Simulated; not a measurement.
Consider WSe2 (space group P6_3/mmc, No. 194; a = 3.2790 Å, c = 12.7862 Å; layered, stacked along the Cartesian z axis). Axes: x lies along a and z along c of the hexagonal cell.

Computed with an electronic-structure code, PBE-D3(BJ), PAW, cutoff 420 eV, spin-orbit coupling left out.

Perturbation: tensor shear ε_xz = +1.33 % (engineering shear γ = 0.0266), atoms relaxed at fixed cell.

Task: Predict the stress tensor and what it implies for the stiffness.

Result: Stress of the strained cell less that of the base (GPa, compression positive):
```
   0.01    0.00   -0.60
   0.00    0.05    0.00
  -0.60    0.00    0.12
```

Then −Δσ/γ with γ = 2ε = 0.0266 gives secant stiffness values (nonlinear terms included at this strain): C55 ≈ 22 GPa.

No phonon test of stability was made.
